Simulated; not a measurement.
A periodic model of amorphous Ge$_{30}$Te$_{30}$: The frame is taken from the quench, at a set temperature of 300 K (mean kinetic temperature of the stretch 307 K), run with the CHGNet potential and a short-range wall. The volume is set by the preparation, not predicted. It is a model cell: composition and starting density were chosen by hand, and all elements were melted together. Levels lie close to the Fermi energy in this frame, and no moments were tried. The stretch lasted under a few ps.

```yaml
crystal:
  lattice:
    - [12.05059, 0.00000, 0.00000]
    - [0.00000, 12.05059, 0.00000]
    - [0.00000, 0.00000, 12.05059]
  atoms:
    - { symbol: Ge, position: [0.09482, 0.59009, 0.87442] }
    - { symbol: Ge, position: [0.46111, 0.95665, 0.08872] }
    - { symbol: Ge, position: [0.20609, 0.75587, 0.20619] }
    - { symbol: Ge, position: [0.80202, 0.45986, 0.63106] }
    - { symbol: Ge, position: [0.72428, 0.97438, 0.87714] }
    - { symbol: Ge, position: [0.23692, 0.05423, 0.52623] }
    - { symbol: Ge, position: [0.58833, 0.19090, 0.27764] }
    - { symbol: Ge, position: [0.81924, 0.10431, 0.59337] }
    - { symbol: Ge, position: [0.98474, 0.18887, 0.38855] }
    - { symbol: Ge, position: [0.33416, 0.89412, 0.73642] }
    - { symbol: Ge, position: [0.61428, 0.68469, 0.00418] }
    - { symbol: Ge, position: [0.96835, 0.73138, 0.33980] }
    - { symbol: Ge, position: [0.70439, 0.71474, 0.61099] }
    - { symbol: Ge, position: [0.78591, 0.17606, 0.12640] }
    - { symbol: Ge, position: [0.89907, 0.53996, 0.80371] }
    - { symbol: Ge, position: [0.95000, 0.99077, 0.30367] }
    - { symbol: Ge, position: [0.31827, 0.24520, 0.13336] }
    - { symbol: Ge, position: [0.20857, 0.63525, 0.53866] }
    - { symbol: Ge, position: [0.50552, 0.35584, 0.66764] }
    - { symbol: Ge, position: [0.24308, 0.12032, 0.86913] }
    - { symbol: Ge, position: [0.35517, 0.78614, 0.57081] }
    - { symbol: Ge, position: [0.05733, 0.44241, 0.18174] }
    - { symbol: Ge, position: [0.24085, 0.78867, 0.90127] }
    - { symbol: Ge, position: [0.73083, 0.36805, 0.20023] }
    - { symbol: Ge, position: [0.98543, 0.95803, 0.11003] }
    - { symbol: Ge, position: [0.47529, 0.77916, 0.38627] }
    - { symbol: Ge, position: [0.56605, 0.37943, 0.02362] }
    - { symbol: Ge, position: [0.39017, 0.60864, 0.68445] }
    - { symbol: Ge, position: [0.75526, 0.93684, 0.35725] }
    - { symbol: Ge, position: [0.94237, 0.25642, 0.88111] }
    - { symbol: Te, position: [0.21955, 0.55297, 0.32029] }
    - { symbol: Te, position: [0.63052, 0.23609, 0.49825] }
    - { symbol: Te, position: [0.71356, 0.94799, 0.11856] }
    - { symbol: Te, position: [0.74662, 0.71968, 0.35711] }
    - { symbol: Te, position: [0.15758, 0.88121, 0.38612] }
    - { symbol: Te, position: [0.45431, 0.71449, 0.18561] }
    - { symbol: Te, position: [0.15344, 0.34401, 0.87094] }
    - { symbol: Te, position: [0.95096, 0.27750, 0.63009] }
    - { symbol: Te, position: [0.57187, 0.51490, 0.83108] }
    - { symbol: Te, position: [0.54515, 0.53578, 0.52353] }
    - { symbol: Te, position: [0.99882, 0.98360, 0.54324] }
    - { symbol: Te, position: [0.28983, 0.41699, 0.59416] }
    - { symbol: Te, position: [0.20558, 0.21205, 0.34878] }
    - { symbol: Te, position: [0.45753, 0.00744, 0.32076] }
    - { symbol: Te, position: [0.10496, 0.76185, 0.71863] }
    - { symbol: Te, position: [0.79409, 0.49939, 0.02195] }
    - { symbol: Te, position: [0.90984, 0.40345, 0.34389] }
    - { symbol: Te, position: [0.50184, 0.85362, 0.87950] }
    - { symbol: Te, position: [0.98842, 0.02060, 0.87471] }
    - { symbol: Te, position: [0.72967, 0.20616, 0.90409] }
    - { symbol: Te, position: [0.27633, 0.58439, 0.97022] }
    - { symbol: Te, position: [0.23211, 0.96983, 0.07767] }
    - { symbol: Te, position: [0.44956, 0.19523, 0.96515] }
    - { symbol: Te, position: [0.66128, 0.92317, 0.56641] }
    - { symbol: Te, position: [0.45394, 0.38935, 0.22178] }
    - { symbol: Te, position: [0.98087, 0.60813, 0.53047] }
    - { symbol: Te, position: [0.03139, 0.23815, 0.09838] }
    - { symbol: Te, position: [0.97289, 0.73010, 0.10882] }
    - { symbol: Te, position: [0.80668, 0.74277, 0.79262] }
    - { symbol: Te, position: [0.40597, 0.09540, 0.67378] }
```

These are PBE-D3(BJ), scalar-relativistic without spin-orbit coupling, PAW (unnamed code default set, large-core Te) (plane waves to 420 eV) values and carry that method's errors. Sampling: one k-point at (1/4, 1/4, 1/4); Fermi-Dirac width 0.05 eV; no spin polarisation. One k-point is coarse where levels lie close to the Fermi energy, as here: forces can move by some tenths of an eV/Å on a denser mesh.

Q: What static pressure (without the ions' kinetic part) does the frame have on this sampling and cutoff?

A: 0.60 GPa

Q: Give the DFT forces beside those of the CHGNet potential, and the mean absolute difference of the components.

A: 
```csv
atom,Fx,Fy,Fz,Fx CHGNet,Fy CHGNet,Fz CHGNet
Ge1,-1.52,-0.16,-0.75,-0.80,-0.06,-0.56
Ge2,0.25,-0.15,0.41,0.06,0.09,0.27
Ge3,0.10,-0.59,-0.54,-0.01,-0.30,-0.27
Ge4,0.30,-0.41,-0.21,0.41,0.04,0.03
Ge5,0.27,-0.05,0.00,0.31,-0.13,0.03
Ge6,0.02,0.35,-0.53,-0.01,0.28,0.04
Ge7,-0.20,-0.09,0.39,0.13,0.06,0.22
Ge8,-0.53,0.12,0.40,-0.44,0.28,0.02
Ge9,0.13,-0.14,-0.13,-0.02,-0.04,-0.03
Ge10,-0.11,0.56,0.72,-0.21,0.28,0.11
Ge11,0.38,0.06,-0.43,0.32,-0.46,-0.17
Ge12,0.20,0.30,-0.20,-0.04,-0.10,-0.11
Ge13,-0.22,-0.65,-1.18,-0.35,-0.55,-0.64
Ge14,0.55,-0.50,-0.54,-0.01,0.07,0.14
Ge15,-0.33,-0.33,0.46,-0.38,-0.41,0.05
Ge16,0.50,0.34,1.48,0.02,0.21,0.32
Ge17,-0.91,-0.14,0.13,-0.48,-0.11,0.23
Ge18,-0.30,-0.36,-0.78,-0.03,-0.23,-0.06
Ge19,-0.19,-0.17,-0.29,-0.08,-0.02,-0.03
Ge20,-0.13,-0.09,-0.08,-0.42,0.04,-0.15
Ge21,0.04,-0.01,-1.40,0.21,-0.20,-0.36
Ge22,-0.10,0.94,-0.16,0.10,0.21,-0.13
Ge23,-0.03,1.31,0.41,-0.15,0.38,0.08
Ge24,0.15,0.55,0.25,0.04,0.09,-0.10
Ge25,0.19,-0.30,-1.81,0.11,-0.09,-0.72
Ge26,0.81,0.73,0.88,0.13,0.34,0.51
Ge27,0.66,0.00,-0.43,0.28,0.27,-0.08
Ge28,0.71,-0.75,0.60,0.24,-0.26,-0.01
Ge29,-0.67,0.36,0.00,-0.19,0.24,-0.24
Ge30,0.64,-0.43,-0.40,0.39,-0.29,-0.15
Te31,0.06,-0.09,-0.08,-0.05,0.07,-0.08
Te32,0.36,0.12,-0.23,0.29,-0.08,-0.11
Te33,0.21,0.23,-0.48,-0.05,0.01,-0.13
Te34,-0.76,-0.51,-0.46,-0.18,-0.33,-0.16
Te35,0.54,-0.78,-0.48,0.27,-0.16,-0.23
Te36,-0.39,-0.25,-1.29,-0.01,-0.15,-0.38
Te37,0.73,0.33,-0.33,0.30,-0.08,-0.15
Te38,0.14,0.98,0.47,0.09,0.42,0.06
Te39,-0.30,0.33,0.40,-0.28,0.11,0.09
Te40,-0.03,0.06,0.09,0.12,0.20,-0.07
Te41,-0.50,-0.28,0.66,-0.07,-0.07,0.43
Te42,-0.40,0.06,0.54,0.04,0.08,0.20
Te43,-0.13,-0.09,0.73,0.01,-0.09,0.12
Te44,-0.42,-0.04,0.42,0.04,-0.05,0.01
Te45,-0.29,-0.26,0.36,0.18,0.02,0.32
Te46,0.35,0.14,0.13,-0.10,0.07,0.17
Te47,-0.43,0.36,-0.02,-0.31,0.03,-0.01
Te48,0.57,-0.09,-0.23,0.36,-0.04,-0.12
Te49,-0.16,0.31,-0.04,-0.15,0.29,0.09
Te50,-1.17,0.04,0.07,-0.37,-0.02,-0.20
Te51,1.55,-0.46,0.94,1.06,-0.35,0.59
Te52,-0.20,-0.08,-0.46,-0.07,-0.05,-0.16
Te53,-0.02,-0.92,-0.69,0.06,-0.27,-0.18
Te54,-0.74,0.36,0.66,-0.34,0.23,0.14
Te55,-0.13,0.74,0.87,0.24,0.20,0.34
Te56,-0.29,-0.62,0.73,-0.29,-0.28,0.26
Te57,0.02,-0.90,0.01,-0.24,-0.12,0.10
Te58,0.42,-0.09,-0.50,0.29,0.06,0.04
Te59,0.54,0.47,1.64,0.20,0.50,0.77
Te60,0.20,0.63,0.28,-0.13,0.16,0.05
```
(forces in eV/Å)
Mean absolute difference 0.290 eV/Å against an r.m.s. DFT component of 0.54 eV/Å.
